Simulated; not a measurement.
```yaml
crystal:
  lattice:
    - [4.67774, 0.00000, 0.00000]
    - [-2.33887, 4.05105, 0.00000]
    - [0.00000, 0.00000, 57.38728]
  atoms:
    - { symbol: Cd, position: [0.00000, 0.00000, 0.00002] }
    - { symbol: Te, position: [0.00000, 0.00000, 0.05006] }
    - { symbol: Cd, position: [0.66667, 0.33333, 0.06673] }
    - { symbol: Te, position: [0.66667, 0.33333, 0.11665] }
    - { symbol: Cd, position: [0.33333, 0.66667, 0.13331] }
    - { symbol: Te, position: [0.33333, 0.66667, 0.18325] }
    - { symbol: Cd, position: [0.00000, 0.00000, 0.19998] }
    - { symbol: Te, position: [0.00000, 0.00000, 0.25003] }
    - { symbol: Cd, position: [0.33333, 0.66667, 0.26669] }
    - { symbol: Te, position: [0.33333, 0.66667, 0.31661] }
    - { symbol: Cd, position: [0.66667, 0.33333, 0.33335] }
    - { symbol: Te, position: [0.66667, 0.33333, 0.38339] }
    - { symbol: Cd, position: [0.33333, 0.66667, 0.40006] }
    - { symbol: Te, position: [0.33333, 0.66667, 0.44999] }
    - { symbol: Cd, position: [0.00000, 0.00000, 0.46665] }
    - { symbol: Te, position: [0.00000, 0.00000, 0.51658] }
    - { symbol: Cd, position: [0.66667, 0.33333, 0.53332] }
    - { symbol: Te, position: [0.66667, 0.33333, 0.58336] }
    - { symbol: Cd, position: [0.00000, 0.00000, 0.60003] }
    - { symbol: Te, position: [0.00000, 0.00000, 0.64995] }
    - { symbol: Cd, position: [0.33333, 0.66667, 0.66668] }
    - { symbol: Te, position: [0.33333, 0.66667, 0.71672] }
    - { symbol: Cd, position: [0.00000, 0.00000, 0.73339] }
    - { symbol: Te, position: [0.00000, 0.00000, 0.78332] }
    - { symbol: Cd, position: [0.66667, 0.33333, 0.79998] }
    - { symbol: Te, position: [0.66667, 0.33333, 0.84991] }
    - { symbol: Cd, position: [0.33333, 0.66667, 0.86665] }
    - { symbol: Te, position: [0.33333, 0.66667, 0.91669] }
    - { symbol: Cd, position: [0.66667, 0.33333, 0.93336] }
    - { symbol: Te, position: [0.66667, 0.33333, 0.98328] }
```

The numbers are results of PBE (plane waves to 420 eV, PAW), not measurements. No spin–orbit coupling; with elements this heavy it can move edges by tenths of an eV. Its k-point mesh 9×9×1, Fermi–Dirac width 0.01 eV.

**Question.** Which polytype is this, and how does it compare with the cubic form?

**Answer.** CdTe 15R (hcchc), stacking ACBABCBACABACBC, hexagonality 40 %, space group R3m (a stacking that need not occur in nature); +1.5 meV/atom against 3C, layer spacing over a = 0.8179 (ideal 0.8165).
